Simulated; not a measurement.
Method: PBE (plane waves to 420 eV, PAW).

Host crystal: monoclinic ZrO2, with a band gap (PBE, scalar-relativistic without spin-orbit coupling).

Plane-averaged electrostatic potential energy along the normal, in eV from the highest filled level, for Li on the 1x1 (100) surface of monoclinic ZrO2 (cut with top plane 2 O), one in a 1x1 cell, started at the site 'bridge O-O (span 5.4 Å)':

```csv
z (Å),V (eV)
5.51,4.17
5.80,4.17
6.09,4.17
6.38,4.17
6.67,4.17
6.96,4.17
7.25,4.17
7.54,4.16
7.83,4.15
8.12,4.12
8.41,4.04
8.70,3.83
8.99,3.26
9.28,1.05
9.57,-2.21
9.86,-4.73
10.15,-6.63
10.44,-8.94
10.73,-11.51
11.02,-12.24
11.31,-11.49
11.60,-9.12
11.89,-8.35
12.18,-8.49
12.47,-10.31
12.76,-12.25
13.05,-12.25
13.34,-10.65
13.63,-7.96
13.92,-5.76
14.21,-4.56
14.50,-4.59
14.79,-4.56
15.08,-5.76
15.37,-7.97
15.66,-10.67
15.95,-12.21
16.24,-11.98
16.53,-10.17
16.82,-8.68
17.11,-8.67
17.40,-9.20
17.69,-11.32
17.98,-12.20
18.27,-11.70
18.56,-8.92
18.85,-6.24
19.14,-4.87
19.43,-3.53
19.72,-1.49
20.01,0.49
20.30,0.99
20.59,1.56
20.88,2.10
21.17,2.29
21.46,2.39
21.75,2.45
22.04,2.49
22.33,2.51
22.62,2.52
22.91,2.53
23.20,2.53
23.49,2.54
23.78,2.54
24.07,2.54
24.36,2.54
24.65,2.54
```

Slab: 25 atoms, 9.4 Å thick at the start under the adsorbate (thin: gaps and levels are the slab's own); k 4x4x1, smearing 0.01 eV, dipole-corrected; 12 atoms held, the rest relaxed; no symmetry held; spin-polarised, ending with about 1.0 μB a cell; orders that need a larger cell were not tried, no spin-orbit, no U, no dispersion correction. At the end it is bonded to 2 O + 3 Zr. In PBE it is, or lies within 0.03 eV of, the lowest of the starts that converged.

Q: The surface cell has an area of 28.19 Å². What dipole along the normal does the step between the two vacuum levels imply?

A: the top vacuum level lies 1.63 eV below the bottom one; p = −ε₀ A ΔV (ε₀ = 0.005526 e/(V·Å)) gives 0.25 e·Å a cell.
